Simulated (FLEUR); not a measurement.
Worked example: self-consistent single point of Li3N (P6/mmm, 4 atoms in the cell) in FLEUR.

Method: PBE, all-electron FLAPW (FLEUR), scalar-relativistic valence.

The change in words: lattice scaled by 0.98. Reference geometry:
```
Li3N
1.0
    3.57255     0.00000     0.00000
   -1.78628     3.09392     0.00000
    0.00000     0.00000     3.81494
Li N
3 1
Direct
  0.00000   0.00000   0.50000
  0.33333   0.66667   0.00000
  0.66667   0.33333   0.00000
  0.00000   0.00000   0.00000
```

Reference input (self-consistent single point, DFT, PBE, all-electron FLAPW (FLEUR), scalar-relativistic valence): Kmax = 3.6 1/bohr; GmaxXC = 14.4 1/bohr; xcFunctional = pbe; jspins = 1; l_soc = F; mode = hist; fermiSmearingEnergy = 0.0001 Htr; mesh (inpgen div1-3) = 6 6 5; inpgen gamma flag = true; Gmax = 14.4 1/bohr; numbands = 0; maxIterBroyd = 99. This run's input differs from it in these lines:

```diff
@@ -3,5 +3,5 @@
 &input film=f /
-6.7511410051 0.0000000143 0.0000000000
--3.3755705149 5.8466596078 0.0000000000
-0.0000000000 0.0000000000 7.2091861127
+6.6161185996 0.0000003902 0.0000000000
+-3.3080596377 5.7297265866 0.0000000000
+0.0000000000 0.0000000000 7.0650018991
 1.0
@@ -45,5 +45,5 @@
          <bravaisMatrix>
-            <row-1>    6.7511410051000000     0.0000000143000000     0.0000000000000000</row-1>
-            <row-2>   -3.3755705149000002     5.8466596078000004     0.0000000000000000</row-2>
-            <row-3>    0.0000000000000000     0.0000000000000000     7.2091861127000003</row-3>
+            <row-1>    6.6161185996000000     0.0000003902000000     0.0000000000000000</row-1>
+            <row-2>   -3.3080596377000000     5.7297265866000000     0.0000000000000000</row-2>
+            <row-3>    0.0000000000000000     0.0000000000000000     7.0650018991000003</row-3>
          </bravaisMatrix>
```

Log, with long lists cut:

```
 Iteration:     1   Distance:      22.00524477 me/bohr^3
 Iteration:     2   Distance:      18.34284883 me/bohr^3
 Iteration:     3   Distance:       6.71806046 me/bohr^3
 Iteration:     4   Distance:       7.69274206 me/bohr^3
 Iteration:     5   Distance:       0.74148711 me/bohr^3
   [... 8 lines left out ...]
 Iteration:    14   Distance:       0.00018174 me/bohr^3
 Iteration:    15   Distance:       0.00002908 me/bohr^3
 Iteration:    16   Distance:       0.00003350 me/bohr^3
 Iteration:    17   Distance:       0.00000142 me/bohr^3
 Run finished successfully
 Stop message:
   Structural relaxation: Done

[file out, last iteration]
             iter=     18
[...]
          total density-effective poten   -1.1436972895E+02
          total charge density-energy d   -1.2644188976E+01
 Updated energy parameters for spin:           1
[...]
 fermi energy and band-weighting factors:

[...]
FERMIE:
          first approx. to ef    (T=0)  :   0.072276 htr   (energy of the highest occ. eigenvalue)
          number of occ. states  (T=0)  :         84
          first approx. to seigv (T=0)  :  -0.552283 htr
          sum of weights of occ. states :   4.000000
          sum of semicore charge        :   0.000000 e
FERHIS:  Fermi-Energy by histogram:
          bandgap                     :   0.050645 htr
   [... lines left out ...]
          charge neutrality (T=0)     :   0.000000    (zero if the highest occ. eigenvalue is "entirely" occupied)
 Direct bandgap for spin            1 :    5.8848472110180322E-002  Htr
 ---->    free energy=                       -77.3664595111 htr
   [... lines left out ...]
 TOTAL FORCE FOR ATOM TYPE=  1  X=  0.000   Y=  0.000   Z=  3.533
                       FX_TOT= 0.000000 FY_TOT= 0.000000 FZ_TOT= 0.000000
 TOTAL FORCE FOR ATOM TYPE=  2  X=  3.308   Y= -1.910   Z=  0.000
                       FX_TOT= 0.000000 FY_TOT= 0.000000 FZ_TOT= 0.000000
 TOTAL FORCE FOR ATOM TYPE=  3  X=  0.000   Y=  0.000   Z=  0.000
                       FX_TOT= 0.000000 FY_TOT= 0.000000 FZ_TOT= 0.000000
 Structural relaxation: Done
```

The run converged in 17 iterations. FLEUR gives forces in its relaxation mode, with a further iteration, so its stop message speaks of a relaxation. Against the reference run the free energy rises by 14.8 meV/atom and the gap on the mesh goes from 1.212 to 1.378 eV.

The starting cell comes from a database of computed structures (which also holds hypothetical and non-ambient phases and stackings), without a prior relaxation at this level. Its lattice was rescaled by a random factor within 2.5 % of one. For this run, on top of that: lattice scaled by 0.98. Values depend on the basis (sphere radii, cutoffs, local orbitals), which need not be converged.
